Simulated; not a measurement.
**TMA on Si(100)-2x1:H with two OH**

Substrate model: Si(100) 2x1 dimer surface, one row of 4 dimers, 5 layers, bottom layer H-capped and fixed, every top atom capped by H; cell 7.7 x 15.3 Å; two neighbouring H replaced by OH; about 5 Å thick over the host's atoms, 24 atoms held; the lower dihydride is canted and the layers over it are shifted sideways by a few tenths of an Å, alike in all states. Computed with PBE-D3(BJ) (plane waves to 420 eV, PAW). Sampling: 2x1x1 k points. The slab states were run without spin polarisation. A thicker slab, a larger cell or a denser mesh can move such energies by a tenth of an eV or more. Barriers come from a climbing-image nudged elastic band between relaxed ends, or a saddle search from its top (force threshold 0.05 eV/Å), without zero-point or thermal terms. The saddle order is not shown. The ends were relaxed from one prepared geometry each.

| step | adsorption (eV) | barrier (eV) | reaction energy (eV) | product desorption (eV) | outcome |
|---|---|---|---|---|---|
| the surface fragment of TMA exchanges a second ligand with a neighbouring O-H group, starting from the surface left by an earlier step (TMA exchanges a ligand with a surface O-H group and alkane forms), after CH4 has left | - | 0.48 | -0.84 | - | single barrier |
| H2O attacks the fragment of TMA (twice exchanged) and alkane forms, starting from the surface left by an earlier step (the surface fragment of TMA exchanges a second ligand with a neighbouring O-H group), after CH4 has left | -1.23 | - | -0.20 | 0.23 | the path holds the step and a further gradual relaxation: its top lies 0.98 eV over the relaxed start, the energy is near +0.14 eV before the rise and -0.14 eV after the fall, and the fully relaxed end lies at -0.20 eV |

Sign convention: final minus initial. Adsorption energies are against the free molecule and the surface state that the step starts from.

Here TMA is trimethylaluminium monomer, Al(CH3)3.
